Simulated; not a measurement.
# GaP (I-4m2): band-structure transport figures

Given:

```
GaP
1.0
   -2.41958     2.41958     1.36336
    2.41958    -2.41958     1.36336
    2.41958     2.41958    -1.36336
Ga P
1 1
Direct
  0.66509   0.16509   0.50000
  0.91509   0.91509   0.00000
```

The numbers are results of PBEsol with spin-orbit coupling, rigid bands (plane waves, PAW), not measurements. Condition of this run: spin-orbit coupling switched on. Geometry: cell and atoms relaxed with PBEsol.

The density of states at the Fermi level is 0.631 states/(eV·cell), both spins and the bare Sommerfeld coefficient is 0.74 mJ/(mol of atoms·K²). The drude plasma energy comes out as 9.0 (x), 9.0 (y), 10.4 (z) eV, the root-mean-square Fermi velocity comes out as 1.3e6 m/s and the resistivity times τ is 6.0 (x), 6.0 (y), 4.5 (z) ×10⁻²² Ω·m·s.

A metal at this level (no band gap); rigid bands, thermally averaged at 300 K, both spins. τ is one relaxation time for all states.

GaP (I-4m2) is not the form stable at room temperature and pressure; it is a metastable, high-pressure, high- or low-temperature or hypothetical form.
